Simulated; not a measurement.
Consider a (0001) superlattice of 6 layers of MgO and 6 of ZnO (both in the wurtzite type), in-plane lattice that of GaN strained by +2 %; the cell holds Mg6O12Zn6 (MgO held in this type, which need not be the stable form). Offsets are the edge of ZnO less that of MgO.

Methods: PBE (plane waves to 420 eV, PAW); HSE06 (plane waves to 420 eV, PAW); HSE06 with spin-orbit coupling (plane waves to 420 eV, PAW). Geometries and values that name no level are of the first. Values not marked SOC have no spin–orbit coupling; PBE gaps are too small against experiment. Its k-point mesh 9×9×1, Fermi–Dirac width 0.01 eV. HSE06 ran on meshes of its own (6×6×1, 9×9×4); its edges and gaps are taken over the mesh and over extra points off it, mostly where PBE has its edges.

### Question
Predict its period, gap and band alignment.

### Answer
* **period**: 31.42 Å
* **in-plane lattice vector**: 3.283 Å
* **PBE gap of the superlattice over the mesh and listed points off it**: 1.06 eV
* **slope of the mean potential energy in MgO**: +2.9 MV/cm × e
* **slope of the mean potential energy in ZnO**: -2.4 MV/cm × e
* **HSE06 gap of the superlattice over the mesh and listed points off it**: 2.65 eV
* **HSE06+SOC gap of the superlattice over the mesh and listed points off it**: 2.64 eV
* **valence offset, ZnO less MgO (PBE)**: +0.99 eV
* **valence offset, ZnO less MgO (HSE06 edges on the PBE line-up)**: +0.96 eV
* **conduction offset, ZnO less MgO (HSE06 edges on the PBE line-up)**: -1.74 eV
* **alignment (HSE06 edges on the PBE line-up)**: type I (straddling)
